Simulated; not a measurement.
We consider CsCl-type TiCo, described by PBE (PAW).

Total energies, extrapolated to zero smearing (they compare only within this program, potentials and cutoff):

Magnetic elements are taken in their magnetic phases.

| system | energy (eV/atom) |
|---|---|
| CsCl-type TiCo, relaxed | -3813.2905 |
| hcp Ti | -2499.6679 |
| hcp Co | -5126.1555 |

### Question
Work out the formation enthalpy per atom.

### Answer
ΔH_f ≈ ΔE = -3813.2905 − [1 × (-2499.6679) + 1 × (-5126.1555)]/2 = -0.379 eV/atom (0 K, no vibrations). The reference value is -0.428 ± 0.009 eV/atom (measured, 298 K, copied from a table, unchecked, no zero-point or thermal correction; as tabulated in Wang et al. (2021), doi:10.1038/s41598-021-94550-5), a difference of +0.049 eV/atom.

The PAW data were made under PBE.
